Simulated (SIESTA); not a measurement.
Checking a run of SIESTA on CsPbI₃ (Pm-3m, 5 atoms in the cell). The aim is a self-consistent single point with DFT, GGA PBE, numerical atomic orbitals DZP, PseudoDojo PBE standard norm-conserving potentials (rewritten from UPF to PSML).

Cell that was meant: a = 6.2915 Å, b = 6.2915 Å, c = 6.2915 Å, α = 90.00°, β = 90.00°, γ = 90.00°.

Part of the input:

```
# files in the folder: Cs.psml Pb.psml I.psml (PseudoDojo PBE standard)
SystemName  cspbi3
SystemLabel cspbi3

NumberOfAtoms                5
[...]
     0.000000000    6.291455000    0.000000000
     0.000000000    0.000000000    6.291455000
%endblock LatticeVectors
AtomicCoordinatesFormat      Bohr
%block AtomicCoordinatesAndAtomicSpecies
     3.145727500    3.145727500    3.145727500  1
     0.000000000    0.000000000    0.000000000  2
```

Log, with long lists cut:

```
reinit: Reading from file input.fdf

reinit: System Name: cspbi3
reinit: System Label: cspbi3

   [... lines left out ...]
        0.000000    6.291455    0.000000
        0.000000    0.000000    6.291455

outcell: Cell vector modules (Ang)   :    6.291455    6.291455    6.291455
outcell: Cell angles (23,13,12) (deg):     90.0000     90.0000     90.0000
outcell: Cell volume (Ang**3)        :    249.0309
new_DM -- step:     1
Initializing Density Matrix...

Attempting to read DM from file... Failed...
DM filled with atomic data:

InitMesh: MESH = 72 x 72 x 72 = 373248
InitMesh: Mesh cutoff (required, used) =   300.000   361.964 Ry

stepf: Fermi-Dirac step function
        iscf     Eharris(eV)        E_KS(eV)     FreeEng(eV)     dDmax    Ef(eV) dHmax(eV)
   scf:    1    -3319.590247    -3454.689237    -3454.689237  1.320026 -1.683418 11.202078
   scf:    2    -3461.179250    -3458.432516    -3458.432516  0.161185 -2.753668  4.677372
   scf:    3    -3459.536424    -3459.142420    -3459.142420  0.091052 -1.709072  0.708631
   scf:    4    -3459.255919    -3459.206441    -3459.206441  0.063415 -2.363828  0.090449
   scf:    5    -3459.210091    -3459.209222    -3459.209222  0.007361 -2.337949  0.080652
   [... 6 lines left out ...]
   scf:   12    -3459.209676    -3459.209676    -3459.209676  0.000028 -2.388038  0.000208
   scf:   13    -3459.209676    -3459.209676    -3459.209676  0.000020 -2.388067  0.000154
   scf:   14    -3459.209676    -3459.209676    -3459.209676  0.000013 -2.388094  0.000110
   scf:   15    -3459.209676    -3459.209676    -3459.209676  0.000010 -2.388118  0.000078
SCF Convergence by DM+H criterion
max |DM_out - DM_in|         :     0.0000096169
max |H_out - H_in|      (eV) :     0.0000777644
SCF cycle converged after 15 iterations

Using DM_out to compute the final energy and forces

siesta: E_KS(eV) =            -3459.2097

siesta: E_KS - E_eggbox =     -3459.2097

siesta: Atomic forces (eV/Ang):
     1   26.016264   26.016264   26.016264
     2 -113.648133 -113.648133 -113.648133
     3  -24.458904  -24.458904  136.548888
     4  136.548889  -24.458904  -24.458904
     5  -24.458904  136.548888  -24.458904
   Tot   -0.000789   -0.000789   -0.000789
   Max  136.548889
   Res   81.773858    sqrt( Sum f_i^2 / 3N )
   Max  136.548889    constrained

   [... lines left out ...]
siesta: FreeEng =     -3459.209676
   [... lines left out ...]
siesta:    -0.009612   -1.078907   -0.009612
siesta:    -0.009612   -0.009612   -1.078907

siesta: Cell volume =        249.030926 Ang**3

siesta: Pressure (static):
siesta:                Solid            Molecule  Units
siesta:           0.01175079         -0.00008453  Ry/Bohr**3
siesta:           1.07890746         -0.00776146  eV/Ang**3
siesta:        1728.60032525        -12.43522603  kBar
```

Problem. Can these results be used? Check the input.

Solution. The run is not sound. The fault is the wrong length unit for the atomic coordinates. Cartesian positions meant in Å were read as Bohr, while the cell stayed in Å, so the atoms sit too close together in the wrong places. To fix it, make label and numbers agree, by changing either. The run converged in 15 iterations without an error; against the sound input the free energy rises by 27.6 eV/atom, the pressure goes from 1.12 to 172.9 GPa, the largest force goes from 0.000 to 196.8 eV/Å and the gap on the mesh goes from 1.302 to 2.029 eV.

An input that runs soundly differs in these lines (not the only fix; some lines may just follow from the change or write a value another way):
```diff
-SystemName  cspbi3
+SystemName  CsPbI3
-AtomicCoordinatesFormat      Bohr
+AtomicCoordinatesFormat      Ang
```

With that input, the run converged in 16 iterations: free energy E − TS -3597.0868 eV; top of the valence band (on the code's own zero) -4.87 eV; gap on the k-point mesh 1.30 eV; pressure 1.12 GPa (DFT, GGA PBE, numerical atomic orbitals DZP, PseudoDojo PBE standard norm-conserving potentials (rewritten from UPF to PSML)).

On the sound input: the starting cell comes from a database of computed structures (which also holds hypothetical and non-ambient phases and stackings), without a prior relaxation at this level. Its lattice was rescaled by a random factor within 2.5 % of one. Spin-orbit coupling is off. Values carry the incompleteness of an atom-centred basis. The basis of the alkali or alkaline-earth atoms may lack their empty d shell, which can raise the gap.
